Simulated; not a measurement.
## The (21-30) surface of WC-type MoN in its 1x1 cell (cut with top plane Mo, bottom plane N), outermost plane spacing 0.31 Å in the ideal cut

The numbers are results of PBE (plane waves to 420 eV, PAW), not measurements.

Set-up: 24 atoms, Mo12N12, 10.7 Å thick at the start; mesh 13x5x1; 0.1 eV smearing; dipole correction on; all atoms relaxed; held to the start's symmetry, so lower structures may exist; no spin, no spin-orbit, no U.

- surface energy (mean of two unlike faces): 1.77 J/m²
- surface energy before relaxation (mean of two unlike faces): 2.26 J/m²
- work function of the top face: 4.42 eV
- energy released by relaxation: 1.32 eV
- cost: roughly 7 core-minutes
